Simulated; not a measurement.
Cell and atoms of amorphous Zr29O58 on rock-salt TiN (111): The frame is taken from a snapshot of dynamics held at 1440 K (mean kinetic temperature of the stretch 1468 K), run with the CHGNet potential and a short-range wall. O and N atoms were pushed apart under 1.9 Å during the dynamics, to hinder bonds among them. The film was packed at a set density and make-up, and crystal atoms are held in the hot stages. The stretch lasted under a few ps.

```yaml
crystal:
  lattice:
    - [9.00904, 0.00000, 0.00000]
    - [0.00000, 10.40274, 0.00000]
    - [0.00000, 0.00000, 20.45226]
  atoms:
    - { symbol: N, position: [0.13670, 0.08997, 0.02158] }
    - { symbol: N, position: [0.99853, 0.37900, 0.01707] }
    - { symbol: N, position: [0.15912, 0.59810, 0.01554] }
    - { symbol: N, position: [0.98983, 0.83604, 0.00886] }
    - { symbol: N, position: [0.50597, 0.09643, 0.01011] }
    - { symbol: N, position: [0.33432, 0.34831, 0.01819] }
    - { symbol: N, position: [0.50038, 0.57564, 0.01793] }
    - { symbol: N, position: [0.33238, 0.85488, 0.02698] }
    - { symbol: N, position: [0.84957, 0.08403, 0.01189] }
    - { symbol: N, position: [0.67344, 0.31887, 0.01822] }
    - { symbol: N, position: [0.80694, 0.60782, 0.02391] }
    - { symbol: N, position: [0.64584, 0.83790, 0.01305] }
    - { symbol: N, position: [0.00000, 0.00000, 0.13455] }
    - { symbol: N, position: [0.16667, 0.25000, 0.13455] }
    - { symbol: N, position: [0.00000, 0.50000, 0.13455] }
    - { symbol: N, position: [0.16667, 0.75000, 0.13455] }
    - { symbol: N, position: [0.33333, 0.00000, 0.13455] }
    - { symbol: N, position: [0.50000, 0.25000, 0.13455] }
    - { symbol: N, position: [0.33333, 0.50000, 0.13455] }
    - { symbol: N, position: [0.50000, 0.75000, 0.13455] }
    - { symbol: N, position: [0.66666, 0.00000, 0.13455] }
    - { symbol: N, position: [0.83333, 0.25000, 0.13455] }
    - { symbol: N, position: [0.66666, 0.50000, 0.13455] }
    - { symbol: N, position: [0.83333, 0.75000, 0.13455] }
    - { symbol: N, position: [0.14236, 0.42296, 0.25907] }
    - { symbol: N, position: [0.00875, 0.17444, 0.25596] }
    - { symbol: N, position: [0.15776, 0.90134, 0.25580] }
    - { symbol: N, position: [0.98323, 0.66934, 0.25189] }
    - { symbol: N, position: [0.50360, 0.43175, 0.24322] }
    - { symbol: N, position: [0.29765, 0.17175, 0.26114] }
    - { symbol: N, position: [0.47925, 0.92656, 0.25697] }
    - { symbol: N, position: [0.32903, 0.66935, 0.25251] }
    - { symbol: N, position: [0.82475, 0.40470, 0.25884] }
    - { symbol: N, position: [0.64964, 0.16951, 0.26686] }
    - { symbol: N, position: [0.82425, 0.91068, 0.25729] }
    - { symbol: N, position: [0.65780, 0.65856, 0.26046] }
    - { symbol: Ti, position: [0.00236, 0.17806, 0.08290] }
    - { symbol: Ti, position: [0.17691, 0.42253, 0.07309] }
    - { symbol: Ti, position: [0.99381, 0.68347, 0.07809] }
    - { symbol: Ti, position: [0.16606, 0.92124, 0.07366] }
    - { symbol: Ti, position: [0.30648, 0.15102, 0.07320] }
    - { symbol: Ti, position: [0.50272, 0.40833, 0.07633] }
    - { symbol: Ti, position: [0.32566, 0.67065, 0.06921] }
    - { symbol: Ti, position: [0.51699, 0.91200, 0.08138] }
    - { symbol: Ti, position: [0.67201, 0.17371, 0.07035] }
    - { symbol: Ti, position: [0.84641, 0.44383, 0.07467] }
    - { symbol: Ti, position: [0.62987, 0.66763, 0.06928] }
    - { symbol: Ti, position: [0.81730, 0.92745, 0.06026] }
    - { symbol: Ti, position: [0.16667, 0.08333, 0.19450] }
    - { symbol: Ti, position: [0.00000, 0.33333, 0.19450] }
    - { symbol: Ti, position: [0.16667, 0.58334, 0.19450] }
    - { symbol: Ti, position: [0.00000, 0.83334, 0.19450] }
    - { symbol: Ti, position: [0.50000, 0.08333, 0.19450] }
    - { symbol: Ti, position: [0.33333, 0.33333, 0.19450] }
    - { symbol: Ti, position: [0.50000, 0.58334, 0.19450] }
    - { symbol: Ti, position: [0.33333, 0.83334, 0.19450] }
    - { symbol: Ti, position: [0.83333, 0.08333, 0.19450] }
    - { symbol: Ti, position: [0.66666, 0.33333, 0.19450] }
    - { symbol: Ti, position: [0.83333, 0.58334, 0.19450] }
    - { symbol: Ti, position: [0.66666, 0.83334, 0.19450] }
    - { symbol: Ti, position: [0.00354, 0.01015, 0.30737] }
    - { symbol: Ti, position: [0.16722, 0.27208, 0.32683] }
    - { symbol: Ti, position: [0.00626, 0.50177, 0.31416] }
    - { symbol: Ti, position: [0.14697, 0.74463, 0.30946] }
    - { symbol: Ti, position: [0.32362, 0.98924, 0.32765] }
    - { symbol: Ti, position: [0.48740, 0.26797, 0.30451] }
    - { symbol: Ti, position: [0.34306, 0.50897, 0.30670] }
    - { symbol: Ti, position: [0.51585, 0.76171, 0.31521] }
    - { symbol: Ti, position: [0.65346, 0.00199, 0.31790] }
    - { symbol: Ti, position: [0.82085, 0.23343, 0.31157] }
    - { symbol: Ti, position: [0.66057, 0.49147, 0.32121] }
    - { symbol: Ti, position: [0.81550, 0.74286, 0.31452] }
    - { symbol: Zr, position: [0.00138, 0.55664, 0.62920] }
    - { symbol: Zr, position: [0.44367, 0.21845, 0.44700] }
    - { symbol: Zr, position: [0.16779, 0.73142, 0.94262] }
    - { symbol: Zr, position: [0.63143, 0.47255, 0.67516] }
    - { symbol: Zr, position: [0.43391, 0.83160, 0.47981] }
    - { symbol: Zr, position: [0.72916, 0.71052, 0.58523] }
    - { symbol: Zr, position: [0.19614, 0.19665, 0.81646] }
    - { symbol: Zr, position: [0.27901, 0.64340, 0.72585] }
    - { symbol: Zr, position: [0.03251, 0.51938, 0.84020] }
    - { symbol: Zr, position: [0.04436, 0.27828, 0.47103] }
    - { symbol: Zr, position: [0.43134, 0.95533, 0.94818] }
    - { symbol: Zr, position: [0.76591, 0.02925, 0.82962] }
    - { symbol: Zr, position: [0.96687, 0.88673, 0.69883] }
    - { symbol: Zr, position: [0.54876, 0.15314, 0.66460] }
    - { symbol: Zr, position: [0.04288, 0.77799, 0.48959] }
    - { symbol: Zr, position: [0.47261, 0.24242, 0.94701] }
    - { symbol: Zr, position: [0.44262, 0.58610, 0.92644] }
    - { symbol: Zr, position: [0.79065, 0.75072, 0.94965] }
    - { symbol: Zr, position: [0.93614, 0.22796, 0.67147] }
    - { symbol: Zr, position: [0.84486, 0.25242, 0.95164] }
    - { symbol: Zr, position: [0.35955, 0.53531, 0.44224] }
    - { symbol: Zr, position: [0.67202, 0.37020, 0.82373] }
    - { symbol: Zr, position: [0.32684, 0.95666, 0.72377] }
    - { symbol: Zr, position: [0.71254, 0.49350, 0.46715] }
    - { symbol: Zr, position: [0.63329, 0.73552, 0.77729] }
    - { symbol: Zr, position: [0.26830, 0.33595, 0.67107] }
    - { symbol: Zr, position: [0.76246, 0.03524, 0.52707] }
    - { symbol: Zr, position: [0.17306, 0.07561, 0.56924] }
    - { symbol: Zr, position: [0.05194, 0.01922, 0.93947] }
    - { symbol: O, position: [0.14679, 0.36244, 0.86666] }
    - { symbol: O, position: [0.67432, 0.55183, 0.78621] }
    - { symbol: O, position: [0.73789, 0.12986, 0.62023] }
    - { symbol: O, position: [0.28088, 0.68918, 0.50055] }
    - { symbol: O, position: [0.32030, 0.82204, 0.37743] }
    - { symbol: O, position: [0.14555, 0.01602, 0.77313] }
    - { symbol: O, position: [0.03438, 0.04066, 0.63704] }
    - { symbol: O, position: [0.53682, 0.00327, 0.73374] }
    - { symbol: O, position: [0.86598, 0.41158, 0.66536] }
    - { symbol: O, position: [0.66362, 0.32013, 0.37099] }
    - { symbol: O, position: [0.92473, 0.61525, 0.53720] }
    - { symbol: O, position: [0.20350, 0.41578, 0.48428] }
    - { symbol: O, position: [0.61774, 0.31550, 0.72923] }
    - { symbol: O, position: [0.96413, 0.12940, 0.85801] }
    - { symbol: O, position: [0.80860, 0.86189, 0.75755] }
    - { symbol: O, position: [0.19123, 0.54813, 0.37665] }
    - { symbol: O, position: [0.84640, 0.42249, 0.87771] }
    - { symbol: O, position: [0.46588, 0.61557, 0.35981] }
    - { symbol: O, position: [0.84571, 0.09508, 0.74043] }
    - { symbol: O, position: [0.84378, 0.85081, 0.52398] }
    - { symbol: O, position: [0.90556, 0.73103, 0.65368] }
    - { symbol: O, position: [0.63551, 0.86098, 0.37565] }
    - { symbol: O, position: [0.44016, 0.51581, 0.73433] }
    - { symbol: O, position: [0.20378, 0.90035, 0.52280] }
    - { symbol: O, position: [0.98817, 0.68106, 0.88985] }
    - { symbol: O, position: [0.22279, 0.54147, 0.64183] }
    - { symbol: O, position: [0.16182, 0.06153, 0.36379] }
    - { symbol: O, position: [0.58255, 0.92981, 0.87564] }
    - { symbol: O, position: [0.20776, 0.91362, 0.89149] }
    - { symbol: O, position: [0.35331, 0.22437, 0.74899] }
    - { symbol: O, position: [0.00199, 0.78023, 0.39737] }
    - { symbol: O, position: [0.59574, 0.70115, 0.88825] }
    - { symbol: O, position: [0.85960, 0.93300, 0.90713] }
    - { symbol: O, position: [0.39201, 0.77122, 0.77502] }
    - { symbol: O, position: [0.56192, 0.65840, 0.49293] }
    - { symbol: O, position: [0.36080, 0.04840, 0.63848] }
    - { symbol: O, position: [0.57361, 0.16174, 0.50846] }
    - { symbol: O, position: [0.31471, 0.10925, 0.90312] }
    - { symbol: O, position: [0.50067, 0.40201, 0.47528] }
    - { symbol: O, position: [0.62336, 0.71435, 0.68265] }
    - { symbol: O, position: [0.14952, 0.27357, 0.60354] }
    - { symbol: O, position: [0.32969, 0.32088, 0.37414] }
    - { symbol: O, position: [0.18855, 0.79139, 0.67506] }
    - { symbol: O, position: [0.48263, 0.32587, 0.63217] }
    - { symbol: O, position: [0.26899, 0.63629, 0.86835] }
    - { symbol: O, position: [0.67543, 0.18827, 0.89038] }
    - { symbol: O, position: [0.07656, 0.28447, 0.73726] }
    - { symbol: O, position: [0.27813, 0.14178, 0.49227] }
    - { symbol: O, position: [0.68835, 0.52680, 0.58049] }
    - { symbol: O, position: [0.86070, 0.04691, 0.36794] }
    - { symbol: O, position: [0.58271, 0.90936, 0.54397] }
    - { symbol: O, position: [0.98121, 0.29090, 0.36762] }
    - { symbol: O, position: [0.76138, 0.62087, 0.39309] }
    - { symbol: O, position: [0.06080, 0.57995, 0.74513] }
    - { symbol: O, position: [0.96451, 0.14394, 0.53726] }
    - { symbol: O, position: [0.47514, 0.09410, 0.36201] }
    - { symbol: O, position: [0.48291, 0.41315, 0.89196] }
    - { symbol: O, position: [0.86541, 0.36361, 0.48973] }
```

The numbers are results of PBE, scalar-relativistic without spin-orbit coupling (plane waves to 420 eV, PAW), not measurements. Sampling: a 2×2×1 Γ-centred mesh; Fermi-Dirac width 0.1 eV; no spin polarisation.

Problem. What static pressure (without the ions' kinetic part) does the frame have on this sampling and cutoff?

Solution. 3.04 GPa

Problem. Predict the force on each atom.

Solution. 
| atom | Fx | Fy | Fz |
|---|---|---|---|
| N1 | 2.73 | 0.22 | 0.96 |
| N2 | -0.89 | -2.99 | -0.13 |
| N3 | 1.03 | -0.53 | 1.06 |
| N4 | 0.64 | 0.00 | 0.26 |
| N5 | -0.51 | -1.26 | 1.91 |
| N6 | 0.74 | -1.84 | -0.25 |
| N7 | -1.10 | 0.37 | 1.86 |
| N8 | 0.22 | -2.07 | -2.06 |
| N9 | -0.94 | 1.85 | 0.08 |
| N10 | -0.37 | 1.94 | -1.90 |
| N11 | 1.63 | -0.54 | -0.69 |
| N12 | 0.13 | 0.08 | 0.72 |
| N13 | -0.75 | 0.39 | 0.24 |
| N14 | 0.61 | 0.59 | 0.27 |
| N15 | 0.18 | 1.06 | 0.67 |
| N16 | -0.11 | 0.35 | 0.07 |
| N17 | -0.01 | 0.19 | 0.49 |
| N18 | -0.20 | -0.33 | -0.23 |
| N19 | 0.08 | 0.46 | -0.19 |
| N20 | -0.71 | 0.37 | 0.62 |
| N21 | 0.65 | 0.60 | 0.27 |
| N22 | -0.38 | 0.56 | 0.38 |
| N23 | -0.23 | 0.26 | -0.18 |
| N24 | -0.77 | 0.72 | 0.71 |
| N25 | 2.89 | -0.70 | -0.59 |
| N26 | -1.36 | -1.29 | -0.12 |
| N27 | 0.77 | 1.69 | 0.32 |
| N28 | 1.07 | -0.77 | 1.26 |
| N29 | -0.20 | -2.38 | 3.10 |
| N30 | 2.56 | 0.24 | -0.44 |
| N31 | 1.36 | -0.66 | 0.46 |
| N32 | -0.25 | 0.51 | 0.46 |
| N33 | 0.69 | 1.32 | 0.39 |
| N34 | 0.39 | -0.91 | -3.43 |
| N35 | 0.38 | 0.46 | -0.08 |
| N36 | 1.02 | 0.75 | -1.11 |
| Ti37 | -1.05 | -0.71 | -1.14 |
| Ti38 | -1.18 | -0.08 | -1.92 |
| Ti39 | 0.27 | -0.37 | -1.62 |
| Ti40 | -1.49 | -0.71 | 0.76 |
| Ti41 | 1.72 | 2.30 | 0.15 |
| Ti42 | -0.37 | -0.07 | -0.46 |
| Ti43 | -0.45 | -0.01 | 0.72 |
| Ti44 | -2.34 | 1.16 | -0.13 |
| Ti45 | 0.17 | -1.88 | 1.43 |
| Ti46 | -1.09 | -0.86 | -1.87 |
| Ti47 | 3.22 | -0.44 | 0.61 |
| Ti48 | 1.62 | 0.47 | 1.93 |
| Ti49 | -0.19 | -0.01 | 0.21 |
| Ti50 | -0.66 | -0.47 | 0.55 |
| Ti51 | -0.89 | -0.04 | -0.14 |
| Ti52 | -0.85 | 0.07 | 0.11 |
| Ti53 | 0.07 | 0.52 | 0.27 |
| Ti54 | -0.97 | -0.19 | -0.19 |
| Ti55 | 0.01 | 1.39 | -0.93 |
| Ti56 | -0.50 | 0.04 | -0.14 |
| Ti57 | -0.79 | -0.88 | -0.06 |
| Ti58 | 0.19 | -0.33 | 0.47 |
| Ti59 | -0.88 | 0.21 | 1.04 |
| Ti60 | 0.49 | -0.09 | 0.36 |
| Ti61 | -0.75 | -0.36 | -0.25 |
| Ti62 | -0.34 | -2.15 | -4.03 |
| Ti63 | -1.54 | 0.51 | 0.26 |
| Ti64 | 1.02 | -0.83 | 1.77 |
| Ti65 | -0.57 | -1.07 | -2.21 |
| Ti66 | -0.17 | -0.04 | -0.14 |
| Ti67 | -2.12 | -1.46 | -2.06 |
| Ti68 | -1.64 | 1.10 | -1.31 |
| Ti69 | 1.45 | -0.33 | -1.14 |
| Ti70 | 0.38 | 0.90 | 0.35 |
| Ti71 | -0.22 | 0.72 | -1.62 |
| Ti72 | 0.75 | 0.48 | 1.11 |
| Zr73 | 0.51 | 0.43 | 0.64 |
| Zr74 | 0.06 | 0.89 | -0.81 |
| Zr75 | -1.60 | 2.52 | 0.61 |
| Zr76 | -1.69 | 1.22 | 0.32 |
| Zr77 | -0.49 | -1.87 | 0.10 |
| Zr78 | -1.71 | 3.08 | -1.42 |
| Zr79 | -1.36 | -0.31 | 1.45 |
| Zr80 | -1.11 | -0.59 | 1.28 |
| Zr81 | 0.95 | -0.50 | 0.72 |
| Zr82 | 1.85 | 1.53 | -0.91 |
| Zr83 | -0.11 | -1.44 | -3.09 |
| Zr84 | -0.14 | -0.69 | 1.18 |
| Zr85 | 2.84 | 2.78 | -0.30 |
| Zr86 | 0.78 | -1.01 | 1.46 |
| Zr87 | 0.74 | -1.28 | -0.74 |
| Zr88 | -1.41 | 1.68 | 1.23 |
| Zr89 | 1.11 | -0.36 | -1.96 |
| Zr90 | 0.53 | -0.04 | -0.78 |
| Zr91 | -1.42 | -3.67 | 0.07 |
| Zr92 | 1.36 | 1.96 | 1.96 |
| Zr93 | -1.77 | 0.83 | 3.55 |
| Zr94 | -1.95 | 0.69 | 1.23 |
| Zr95 | -0.68 | -2.30 | 1.27 |
| Zr96 | -0.83 | 0.56 | 0.74 |
| Zr97 | -2.30 | 1.69 | 1.25 |
| Zr98 | 2.39 | 2.79 | 2.20 |
| Zr99 | -1.78 | 1.45 | 1.22 |
| Zr100 | 2.34 | -1.91 | -0.50 |
| Zr101 | -0.65 | -1.71 | -1.42 |
| O102 | 0.15 | 0.16 | -0.99 |
| O103 | 2.01 | -1.14 | -0.56 |
| O104 | 0.58 | -0.25 | -0.88 |
| O105 | -0.22 | -0.50 | -1.00 |
| O106 | 1.01 | 1.41 | 0.05 |
| O107 | 0.95 | -0.39 | -1.32 |
| O108 | -1.88 | -1.34 | 3.32 |
| O109 | 0.53 | 0.72 | 0.45 |
| O110 | 0.05 | 0.74 | -0.32 |
| O111 | -0.41 | 0.67 | 0.48 |
| O112 | 1.04 | 0.50 | 0.17 |
| O113 | -1.44 | -1.28 | 0.07 |
| O114 | 2.44 | -1.85 | 1.86 |
| O115 | 0.74 | 1.39 | 1.44 |
| O116 | -1.81 | -1.20 | 3.08 |
| O117 | -1.76 | 1.11 | -1.83 |
| O118 | -0.08 | -0.57 | -0.96 |
| O119 | 1.36 | -2.55 | 2.23 |
| O120 | 0.38 | 1.45 | -1.04 |
| O121 | 1.25 | 0.59 | -0.02 |
| O122 | 0.02 | -1.62 | -1.25 |
| O123 | -0.27 | -0.97 | 0.87 |
| O124 | -0.83 | -0.90 | -1.66 |
| O125 | -0.32 | 1.13 | -0.05 |
| O126 | -1.68 | -0.95 | -0.57 |
| O127 | -0.57 | -2.02 | -1.11 |
| O128 | -0.67 | 1.63 | 1.42 |
| O129 | 0.26 | 1.30 | -1.27 |
| O130 | -0.11 | -2.07 | 2.04 |
| O131 | 0.08 | -0.52 | -0.61 |
| O132 | 0.55 | 0.26 | -1.02 |
| O133 | 0.96 | -1.28 | -0.11 |
| O134 | -0.68 | -1.09 | -1.51 |
| O135 | 1.78 | 2.06 | -0.65 |
| O136 | -0.11 | 1.13 | -0.28 |
| O137 | -0.90 | 1.07 | -1.30 |
| O138 | 3.97 | -2.56 | 1.62 |
| O139 | 0.83 | 3.30 | -0.89 |
| O140 | 1.63 | 0.51 | -0.02 |
| O141 | -0.05 | -1.53 | -2.28 |
| O142 | -1.63 | -0.42 | -0.38 |
| O143 | 1.02 | 1.67 | -0.32 |
| O144 | 0.01 | 2.38 | 0.74 |
| O145 | -1.27 | 0.99 | -0.92 |
| O146 | -1.07 | -1.20 | -0.45 |
| O147 | -0.82 | 0.91 | -1.96 |
| O148 | 0.79 | 0.62 | -0.27 |
| O149 | -1.44 | 0.80 | -0.81 |
| O150 | -0.73 | -1.14 | 0.65 |
| O151 | -2.25 | 1.40 | 0.80 |
| O152 | -0.59 | -0.54 | -0.10 |
| O153 | 0.99 | 1.98 | 2.85 |
| O154 | 0.70 | -2.38 | -0.70 |
| O155 | -0.03 | -0.33 | 0.82 |
| O156 | -0.29 | -0.85 | -1.95 |
| O157 | 1.00 | 0.43 | 1.97 |
| O158 | 1.94 | -1.28 | -2.15 |
| O159 | -0.79 | 0.81 | 0.13 |
(forces in eV/Å)
